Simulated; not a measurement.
Base system: Na in the bcc (W type) structure (space group Im-3m, No. 229; a = 4.2220 Å).

The other end (x = 1) is Li in the bcc (W type) structure (space group Im-3m, No. 229): 21.03 Å³/atom, gap zero.

Calculations: r2SCAN (plane waves to 500 eV, PAW, no SOC).

For the base:

- Shortest interatomic distance = 3.656 Å

It is then changed as follows: a fraction x = 0.333 of the Na sites is given to Li, ordered in a cell of 3 atoms (starting symmetry P-3m1) and fully relaxed.

Starting cell:

```xyz
3
Lattice="-2.0020 2.0020 2.0020 -4.0039 -4.0039 0.0000 4.0039 0.0000 4.0039" Properties=species:S:1:pos:R:3 pbc="T T T"
Na     0.0000     0.0000     0.0000
Li     0.0000     0.0000     4.0039
Na    -2.0020    -2.0020     2.0020
```

Q: What does the calculation give for the mixing energy after the change?

A: The mixing energy is +0.04 eV/atom (to 0.01 eV only: unlike meshes or grids).

Q: What does the calculation give for the shortest interatomic distance after the change?

A: The shortest interatomic distance falls by 0.198 Å, from 3.656 Å to 3.458 Å.

Each cell is one ordered arrangement of few atoms, which overstates ordering effects compared with a random alloy. Stability against distortions was not tested.

The program is a quantum-chemistry and plane-wave code.
